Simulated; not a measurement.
System: fluorite HgF2. Method: PBE0 (plane waves, PAW).

Numerical settings: plane-wave cutoff 460 eV, 8×8×8 k mesh, Fermi–Dirac smearing 0.01 eV, scalar-relativistic PAW data made under PBE.

Cell (measured lattice):

```
HgF2
1.0
    0.00000     2.77000     2.77000
    2.77000     0.00000     2.77000
    2.77000     2.77000     0.00000
Hg F
1 2
Cartesian
  0.00000   0.00000   0.00000
  1.38500   1.38500   1.38500
  4.15500   4.15500   4.15500
```

Question: Give the computed band gap.

Answer: 
band gap: 3.63 eV (on the SCF k mesh)

Note: cell and atoms aren't relaxed at this level (pressure 1.2 GPa).

Spin–orbit coupling is not included.

The computed numbers hold no vibrational or temperature effects.

It cost about 90 core-seconds (a rough figure) of CPU time.
